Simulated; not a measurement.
Model: wurtzite AlN(10-10), 3x2 cell, 3 double layers, lowest double layer fixed; cell 9.3 x 10.0 Å; about 6 Å thick over the host's atoms, 24 atoms held. Level of theory: PBE-D3(BJ) (plane waves to 420 eV, PAW). Sampling: 1x1x1 k points. Some slab states were started with spin and the others were run without it. Slab thickness, cell and mesh are as stated and are not converged limits. No zero-point or entropy terms are included. Each state was relaxed from one prepared geometry.

One SiH3 a cell is brought to wurtzite AlN(10-10). Relaxed result near the molecule:

```
atom    x (Å)  y (Å)  z (Å)
------  -----  -----  -----
N(3)    1.569  4.335  6.368
N(12)   0.022  6.821  7.219
Al(14)  1.508  7.450  6.369
N(27)   4.659  4.335  6.369
N(36)   3.114  6.833  7.175
Al(37)  3.114  4.911  7.176
Al(38)  4.721  7.450  6.369
N(60)   6.207  6.820  7.218
Si(a0)  3.114  6.932  8.912
H(a1)   1.854  7.169  9.655
H(a2)   4.379  7.148  9.651
H(a3)   3.113  5.203  8.968
```

What is the energy change on arrival against the free SiH3 and the slab before, and how much of it is dispersion?

-2.44 eV (negative: bound); the D3 term gives -0.42 eV of it, the free SiH3 being spin-polarised. Bonds to the surface: N(36)-Si(a0) 1.74 Å, Al(37)-Si(a0) 2.66 Å, Al(37)-H(a3) 1.82 Å. A bond of the molecule or of the site has already stretched, broken or formed on arrival.
